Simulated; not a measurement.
Response to strain and stress in HfN

Take HfN in the rock salt structure (space group Fm-3m, No. 225; a = 4.548 Å; relaxed with 0.1 eV smearing) as the base. Axes: x, y, z lie along the cube axes.

Strains are applied to the cell and any free atomic positions relax; under stress the whole cell relaxes.

Level of theory: PBE, no spin-orbit coupling, earlier PAW set.

Candidates:
(a) uniaxial stress, 3 GPa tension along x
(b) uniaxial stress, 5 GPa compression along z
(c) tensor shear ε_yz = +3.47 %

Notes on the quantities. energy relative to the base: free energy F.

### Question
Order them by energy relative to the base, lowest first.

### Answer
(a) uniaxial stress, 3 GPa tension along x (+0.6 meV/atom), (b) uniaxial stress, 5 GPa compression along z (+1.6 meV/atom), (c) tensor shear ε_yz = +3.47 % (+21 meV/atom)

Beyond what the load breaks, stability against distortions was not tested. The final runs are not spin-polarised. An odd electron count without spin: HfN.
